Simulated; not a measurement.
monolayer 1T SnS2 under biaxial strain, in the program (plane waves at 420 eV, PAW): atoms relaxed with PBE at each strain, HSE06 single points on those structures. Levels are read on the runs' k-meshes (12×12×1 for PBE, only 6×6×1 for HSE06, which can miss the true band extrema) and count down from the vacuum level; no spin-orbit coupling.

```
CELL_PARAMETERS angstrom
      3.70114     0.00000     0.00000
     -1.85057     3.20528     0.00000
      0.00000     0.00000    22.00000
ATOMIC_POSITIONS crystal
  Sn 0.00000 0.00000 0.50000
  S  0.33333 0.66667 0.56720
  S  0.66667 0.33333 0.43280
```

```
strain (%)  energy cost, PBE (eV a cell)  thickness (Å)  valence edge, PBE (eV)  conduction edge, PBE (eV)  valence edge, HSE06 (eV)  conduction edge, HSE06 (eV)
----------  ----------------------------  -------------  ----------------------  -------------------------  ------------------------  ---------------------------
-4                                 0.113           3.06                    6.47                       5.03                      7.12                         4.82
-2                                 0.027           3.01                    6.68                       5.15                         ?                            ?
+0                                 0.000           2.96                    6.83                       5.26                      7.45                         5.06
+2                                 0.024           2.90                       ?                          ?                      7.58                         5.16
+4                                 0.092           2.85                    6.99                       5.43                      7.68                            ?
+6                                 0.196           2.80                    6.94                       5.49                      7.69                         5.35
```

**Question.** What belongs in the gaps?

**Answer.** 
- -2, valence edge, HSE06 (eV): 7.30
- -2, conduction edge, HSE06 (eV): 4.95
- +2, valence edge, PBE (eV): 6.96
- +2, conduction edge, PBE (eV): 5.35
- +4, conduction edge, HSE06 (eV): 5.25

The program is a code for electronic structure.
